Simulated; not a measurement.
```xyz
32
Lattice="4.1902 0.0000 0.0000 0.0000 4.1902 0.0000 0.0000 0.0000 49.9210" Properties=species:S:1:pos:R:3 pbc="T T T"
Cd     0.0000     0.0000     0.1531
S      2.0951     0.0000     1.6394
Cd     2.0951     2.0951     3.1233
S      0.0000     2.0951     4.6052
Cd     0.0000     0.0000     6.0873
S      2.0951     0.0000     7.5695
Cd     2.0951     2.0951     9.0517
S      0.0000     2.0951    10.5338
Cd     0.0000     0.0000    12.0160
S      2.0951     0.0000    13.4981
Cd     2.0951     2.0951    14.9803
S      0.0000     2.0951    16.4625
Cd     0.0000     0.0000    17.9447
S      2.0951     0.0000    19.4268
Cd     2.0951     2.0951    20.9087
S      0.0000     2.0951    22.3926
Cd     0.0000     0.0000    23.8789
Se     2.0951     0.0000    25.5137
Cd     2.0951     2.0951    27.1489
Se     0.0000     2.0951    28.7865
Cd     0.0000     0.0000    30.4241
Se     2.0951     0.0000    32.0620
Cd     2.0951     2.0951    33.7000
Se     0.0000     2.0951    35.3382
Cd     0.0000     0.0000    36.9765
Se     2.0951     0.0000    38.6148
Cd     2.0951     2.0951    40.2529
Se     0.0000     2.0951    41.8910
Cd     0.0000     0.0000    43.5289
Se     2.0951     0.0000    45.1665
Cd     2.0951     2.0951    46.8041
Se     0.0000     2.0951    48.4393
```

Values marked by level come from PBE (plane waves to 420 eV, PAW); HSE06 (plane waves to 420 eV, PAW). Geometries and values that name no level are of the first. No spin–orbit coupling; PBE gaps are too small against experiment. Its k-point mesh 6×6×1, Fermi–Dirac width 0.01 eV. HSE06 ran on meshes of its own (5×5×4, 5×5×3); its edges and gaps are taken over the mesh and over extra points off it, mostly where PBE has its edges.

Question: This cell holds two materials in layers. Name them, and give its gap and band alignment.

Answer: A (001) superlattice of 8 double layers of CdS and 8 of CdSe (both in the zinc blende type), in-plane lattice that of CdS; the cell holds Cd16S8Se8 (CdS and CdSe held in this type, which need not be the stable form). Offsets are the edge of CdSe less that of CdS.
The strain of bulk CdSe held on this lattice, in plane and along the normal is -4.36 %, then +5.79 % and the PBE gap of the superlattice over the mesh and listed points off it is 0.53 eV. The valence offset, CdSe less CdS (PBE) is +0.47 eV. The conduction offset, CdSe less CdS (PBE) is -0.16 eV and the alignment (PBE) is type I (straddling). The valence offset, CdSe less CdS (HSE06 edges on the PBE line-up) comes out as +0.54 eV and the conduction offset, CdSe less CdS (HSE06 edges on the PBE line-up) is -0.17 eV. The alignment (HSE06 edges on the PBE line-up) is type I (straddling).
